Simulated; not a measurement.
## MoSe2, thickness series

Base system: MoSe$_{2}$ in the 2H-MoS2 type structure (space group P6_3/mmc, No. 194; a = 3.277 Å, c = 12.732 Å; layered, stacked along the Cartesian z axis).

Free-standing slabs (3 atom(s) a layer) normal to the stacking axis with 15 Å of vacuum; in-plane cell relaxed.

Levels (PAW): PBE-D3(BJ) (420 eV, spin-orbit coupling left out); r2SCAN (500 eV, no SOC); HSE06 (420 eV, scalar-relativistic without spin-orbit coupling); PBE+SOC (420 eV, with spin-orbit coupling).

Band gaps by level, all at the geometries relaxed with PBE-D3(BJ):

| case | PBE-D3(BJ) | r2SCAN | HSE06 | PBE+SOC |
|---|---|---|---|---|
| base | 0.74 eV | 0.86 eV | 1.22 eV | 0.73 eV |
| 1 layer | 1.55 eV | (withheld) | 2.01 eV | 1.45 eV |
| 2 layers | 1.10 eV | (withheld) | (withheld) | 1.09 eV |
| 3 layers | 0.92 eV | (withheld) | 1.43 eV | 0.94 eV |

Task: Complete the table.

Result: 
- 1 layer, r2SCAN: 1.65 eV
- 2 layers, r2SCAN: 1.23 eV
- 2 layers, HSE06: 1.63 eV
- 3 layers, r2SCAN: 1.08 eV

Single points use the geometry relaxed with PBE-D3(BJ). HSE06 gaps are upper bounds (no full band path). Differences between runs with and without spin-orbit coupling are approximate. Whether these cells are dynamically stable was not tested.
